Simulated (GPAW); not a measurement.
# Refining one setting for YN (Fm-3m, 2 atoms in the cell)

```
CELL_PARAMETERS angstrom
      0.00000     2.48949     2.48949
      2.48949     0.00000     2.48949
      2.48949     2.48949     0.00000
ATOMIC_POSITIONS crystal
  Y  0.00000 0.00000 0.00000
  N  0.50000 0.50000 0.50000
```

Method: PBE, GPAW PAW datasets PBE (gpaw-data 1.0.1) (plane waves; GPAW 25.7.0).

The starting cell comes from a database of computed structures (which also holds hypothetical and non-ambient phases and stackings), without a prior relaxation at this level. Its lattice was rescaled by a random factor within 2.5 % of one.

Held fixed: mode = pw; ecut = 900 eV; xc = PBE; mesh shift (steps) = 0 0 0; occupations.name = methfessel-paxton; occupations.width = 0.1 eV; occupations.order = 0; nbands = -4; convergence.forces = 0.001 eV/Å; convergence.bands = -2; symmetry.symmorphic = false; symmetry.tolerance = 0.0005; maxiter = 120.

ΔF is the free energy per atom less that of the last row (28 28 28).

| kpts | ΔF (meV/atom) | gap on the mesh (eV) | k-points | plane waves |
|---|---|---|---|---|
| 1 1 1 | 6880.9 | – | 1 | 959 |
| 2 2 2 | 504.0 | – | 3 | 1917 |
| 3 3 3 | 94.5 | 0.632 | 4 | 1917 |
| 4 4 4 | 26.1 | – | 8 | 1924 |
| 5 5 5 | 9.2 | 0.454 | 10 | 1917 |
| 6 6 6 | 3.7 | 0.286 | 16 | 1917 |
| 8 8 8 | 0.81 | 0.295 | 29 | 1924 |
| 9 9 9 | 0.42 | 0.354 | 35 | 1917 |
| 11 11 11 | 0.12 | 0.336 | 56 | 1917 |
| 13 13 13 | 0.04 | 0.326 | 84 | 1917 |
| 15 15 15 | 0.02 | 0.320 | 120 | 1917 |
| 18 18 18 | 0.00 | 0.299 | 195 | 1917 |
| 22 22 22 | 0.00 | 0.299 | 328 | 1917 |
| 28 28 28 | 0.00 | 0.299 | 624 | 1924 |

Gap on the mesh within 0.01 eV of the last row: from kpts = 18 18 18 on; the one before it is off by 0.020 eV.

Gaps are taken between levels on the mesh.
